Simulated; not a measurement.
# How the elastic constant C44 of A15 Mo3Si moves with the method

No measured value is used here.

| level (code) | value (GPa) | cell (Å³/atom) |
|---|---|---|
| LDA | 122 | 14.12 |
| PBEsol | ___ | 14.36 |
| r²SCAN | 122 | 14.57 |

**Question.** What belongs in the gaps?

**Answer.** 
- PBEsol, value (GPa): 120

Each level is taken at its own relaxed cell. Cutoffs differ between the levels. The program's density-functional and Hartree–Fock values are scalar-relativistic unless marked +SOC, with PAW data made under PBE.
